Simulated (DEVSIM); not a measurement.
Device: InP/In0.53Ga0.47As n-p heterojunction, at 350 K.

| layer (left to right) | material | thickness (μm) | Nd (cm⁻³) | Na (cm⁻³) | τn (s) | τp (s) |
|---|---|---|---|---|---|---|
| 1 | InP | 0.350 | 8.6e16 | - | 8.7e-10 | 8.7e-10 |
| 2 | In0.53Ga0.47As | 0.130 | - | 1.3e18 | 8.7e-10 | 8.7e-10 |

Left contact: ohmic. Right contact: ohmic. Voltage is applied to the left contact. Recombination: SRH at mid-gap. Mobility is constant in doping.

This is a model device: material constants are rounded textbook-type values typed into the input, and sizes, dopings and lifetimes were drawn at random. Values at 300 K; Nc and Nv go as T^1.5, mobilities as T to minus their exponent, the gap by Varshni's rule with the affinity fixed.

```
parameter              InP  In0.53Ga0.47As
----------------  --------  --------------
gap (eV)             1.344            0.74
affinity (eV)         4.38            4.51
permittivity          12.5            13.9
Nc (cm⁻³)           5.7e17          2.1e17
Nv (cm⁻³)           1.1e19          7.7e18
μn (cm²/Vs)           5200           12000
μp (cm²/Vs)            170             300
T exponent of μn         2             1.6
T exponent of μp         2             1.6
Varshni α (eV/K)  0.000363         0.00035
Varshni β (K)          162             190
```

Model (solved in DEVSIM): 1D drift-diffusion, Boltzmann statistics, complete ionisation; no tunnelling, impact ionisation, image-force lowering or self-heating. Band offsets follow the typed affinities; no thermionic-emission limit at abrupt steps, no polarisation charge.

The thickness of layer 2 was swept, all else fixed.

```csv
thickness of layer 2 (μm),dark forward voltage at 1 A/cm² (V),dark forward voltage at 100 A/cm² (V)
0.026,0.227,0.379
0.045,0.236,0.385
0.078,0.246,0.393
0.13,0.258,0.403
0.22,0.271,0.414
0.39,0.286,0.428
0.65,0.300,0.441
```

From the first row to the last the dark forward voltage at 1 A/cm² goes from 0.227 to 0.300. From the first row to the last the dark forward voltage at 100 A/cm² goes from 0.379 to 0.441.
